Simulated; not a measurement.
Base system: SnTe in the rock salt structure (space group Fm-3m, No. 225).

```yaml
crystal:
  lattice:
    - [0.00000, 3.18483, 3.18483]
    - [3.18483, 0.00000, 3.18483]
    - [3.18483, 3.18483, 0.00000]
  atoms:
    - { symbol: Te, position: [0.00000, 0.00000, 0.00000] }
    - { symbol: Sn, position: [0.50000, 0.50000, 0.50000] }
```

Method: r2SCAN, PAW, cutoff 500 eV, no spin-orbit coupling.

Carriers are added at fixed cell with a uniform background; the Fermi–Dirac width is that of 300 K.

One change was made to it. Results:

| quantity | base | after |
|---|---|---|
| Fermi level relative to the doped band's edge (positive inside the band; to 0.05 eV) | – | +0.60 eV |
| gap between the host's bands | 0.13 eV | 0.14 eV |
| gap character | direct at L | direct at L |

**Question.** Which change produced these results?
A) holes 1.0×10^21 cm⁻³
B) electrons 1.0×10^21 cm⁻³
C) electrons 3.0×10^21 cm⁻³

**Answer.** A, holes 1.0×10^21 cm⁻³. For comparison, the Fermi level from band edge in the other runs: electrons 3.0×10^21 cm⁻³ gives +0.40 eV; electrons 1.0×10^21 cm⁻³ gives +0.25 eV.

Charged cell with a jellium background: band edges are those of the host's band count, energies are not comparable with the neutral cell, and many-body gap narrowing is missing. Spin-orbit coupling, missing from the scalar runs, can matter with Te. No phonon test of stability was made. The zero or small gap of SnTe can change with the level of theory.
